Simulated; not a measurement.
AlP in the zinc blende type, held in plane at the (110) lattices named and relaxed along the normal. Left out are strains over 5 % and unequal in-plane strains.

Levels used, each named beside its values: PBE (plane waves to 420 eV, PAW); PBE with spin-orbit coupling (plane waves to 420 eV, PAW); HSE06 (plane waves to 420 eV, PAW); HSE06 with spin-orbit coupling (plane waves to 420 eV, PAW). Geometries and values that name no level are of the first. Values not marked SOC have no spin–orbit coupling; PBE gaps are too small against experiment. HSE06 ran on meshes of its own (5×4×5, 4×3×4); its edges and gaps are taken over the mesh and over extra points off it, mostly where PBE has its edges.

```tsv
in-plane lattice of	in-plane strain (%)	strain along the normal (%)
Si -3 %	-3.640	2.62
Si -2 %	-2.650	withheld
Si -1 %	-1.660	1.12
ZnS	-1.170	0.74
Si	-0.6600	0.45
Si +1 %	0.3300	-0.18
Si +2 %	1.320	-0.74
Si +3 %	2.320	-1.25
BeTe	2.830	-1.51
CuBr	3.900	-1.99
AlAs	4.010	-2.02
```

Question: Fit y = a + b x to the rows shown by least squares, with x the second column and y the third, and predict the withheld row.

Answer: The fit gives a = 0.171 and b = -0.589, with a root-mean-square miss of 0.146 on the rows shown. At x = -2.650 it predicts 1.73; the run gives 1.85, a miss of -0.12.
